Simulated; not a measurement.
For CsCl-type PdIn, LDA (plane waves, PAW) gives:

- lattice parameter a: 3.214 Å
- bulk modulus: 150 GPa
- formation enthalpy: -0.541 eV/atom

**Question.** What does B3LYP (VWN-RPA form) (plane waves, PAW) give for the same quantities?

**Answer.** 
- lattice constant a: 3.333 Å (increases by 3.7 %)
- bulk modulus: 104 GPa (falls by 31 %)
- formation enthalpy: -0.594 eV/atom (moves by -0.053 eV/atom)

Changes are worked out from the printed values.

Unless a cell is named, each level is at its own relaxed cell (LDA 16.61, B3LYP (VWN-RPA form) 18.51 Å³/atom).

Levels without +SOC leave out spin–orbit coupling, which shifts energies and cells of such heavy elements.

The crystal itself was run without spin with LDA, B3LYP (VWN-RPA form); a magnetic state was not tried in these runs. The B3LYP formation enthalpy rests on fcc Pd without a magnetic moment. Hybrids tend to make Pd ferromagnetic, and a lower-lying magnetic Pd reference would make this enthalpy less negative.

The program's density-functional and Hartree–Fock values are scalar-relativistic unless marked +SOC, with PAW data made under PBE.
